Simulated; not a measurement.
Here is the system:

```
BAs
1.0
    0.00000     2.40467     2.40467
    2.40467     0.00000     2.40467
    2.40467     2.40467     0.00000
As B
1 1
Direct
  0.75000   0.75000   0.75000
  0.00000   0.00000   0.00000
```

No spin polarisation.

0.0834 electrons added to each cell, a density of 3.0×10^21 cm⁻³, with a uniform compensating background at fixed cell and a 300 K Fermi–Dirac width.

All numbers come from PBE, scalar-relativistic without spin-orbit coupling. Γ-centred 27×27×27 mesh, Fermi–Dirac width 0.0259 eV.

**Question.** Predict the Fermi level relative to the doped band's edge (positive inside the band; to 0.05 eV).

**Answer.** +0.50 eV.

**Question.** What gap character does the calculation give?

**Answer.** Indirect, Γ → a point along ⟨100⟩, 1.06 Å⁻¹ from Γ.

**Question.** Estimate the gap between the host's bands.

**Answer.** 1.17 eV.

Charged cell with a jellium background: band edges are those of the host's band count, and energies are not comparable with the neutral cell. Gaps are Kohn–Sham eigenvalue differences; semilocal functionals usually give less than the measured gap. Relaxations can't break the symmetry they start with, and stability was not tested.
